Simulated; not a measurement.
Reference: WS2 (P6_3/mmc), PBEsol+D3BJ, rigid bands (plane waves, PAW, scalar-relativistic); axes and stresses refer to this cell.

```xyz
6
Lattice="3.1148 0.0000 0.0000 -1.5574 2.6975 0.0000 0.0000 0.0000 11.7723" Properties=species:S:1:pos:R:3 pbc="T T T"
W      0.0000     1.7983     2.9431
W      1.5574     0.8992     8.8292
S      0.0000     1.7983     7.2571
S      1.5574     0.8992     4.5152
S      1.5574     0.8992     1.3709
S      0.0000     1.7983    10.4014
```

The electron mass along x comes out as 0.48 mₑ. The electron conductivity mass is 0.45 mₑ and the electron mass along z comes out as 0.41 mₑ.

Problem. Change: functional PBE+D3BJ, cell relaxed with it. What happens to electron mass along x, electron conductivity mass, electron mass along z?

Solution. electron mass along x rises to 0.55 mₑ; electron conductivity mass grows to 0.52 mₑ; electron mass along z grows to 0.48 mₑ.

Masses are for dilute carriers at 300 K, harmonic means over directions unless an axis is named. Spin-orbit coupling is left out unless a row names it. 

PBEsol with a dispersion correction tends to overbind, so the cell can be several per cent short, in bad cases over ten, which usually narrows a gap: WS2 (P6_3/mmc).
